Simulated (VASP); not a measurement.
# KBr: stress against strain

KBr (rock salt, Fm-3m, 35.228 Å³/atom and stress up to 0.01 GPa in the relaxed cell, cube axes along x, y and z) under a strain ε along a cube axis (axis z), the other axes held. PBEsol in VASP (plane waves, PAW), 480 eV, 8×8×8 Γ-centred mesh, Gaussian smearing 0.05 eV; ions are relaxed, or left where forces stay under 0.02 eV/Å, within the symmetry of each cell. Stress is positive for a compressed cell.

Here s stands for strain and y for stress zz.

```csv
strain (%),stress zz (GPa)
-1.50,0.62
-1.00,0.40
-0.50,0.19
0.00,0.00
0.50,-0.18
1.00,-0.34
1.50,-0.49
3.00,?
```

Fit y of the 7 rows that show it with a straight line. Means: s 0, y 0.029. About the means, the sum of products is -2.5900 and the sum of squares of s is 7.0000; the slope is their ratio. Least squares gives y = 0.029 - 0.3700·s. Residuals (row less fit): 0.036, 0.001, -0.024, -0.029, -0.024, 0.001, 0.036; standard error 0.030 (degrees of freedom: 5). The slope gives the elastic constant C11 = 37 ± 1 GPa (± standard error of the fit, which holds the terms cut off).

Problem. What does the fit predict for y at s = 3.00, and how far is the calculated value from it?

Solution. y = 0.029 - 0.3700 × 3.0 = -1.081 GPa. The calculation gives -0.88 GPa, 0.201 GPa above the prediction (13.4 % of the range of y in the table). The row lies outside the fitted rows, so this is an extrapolation. From the scatter of the fitted rows alone, a prediction at this place has a standard error of 0.047 GPa, so the miss is 4.3 times that.

A polynomial of degree 2 through the 12 other runs of the series gives -0.87 there, so most of the miss is curvature that the fit leaves out. Rows are the converged runs of the series near zero and its far end, less any whose ions stayed unrelaxed beside relaxed ones; series whose fitted rows scatter by over a few per cent of the range, as at a crossing or softening among them, aren't shown in this form. Most that stay on the fit to the last digits aren't either.
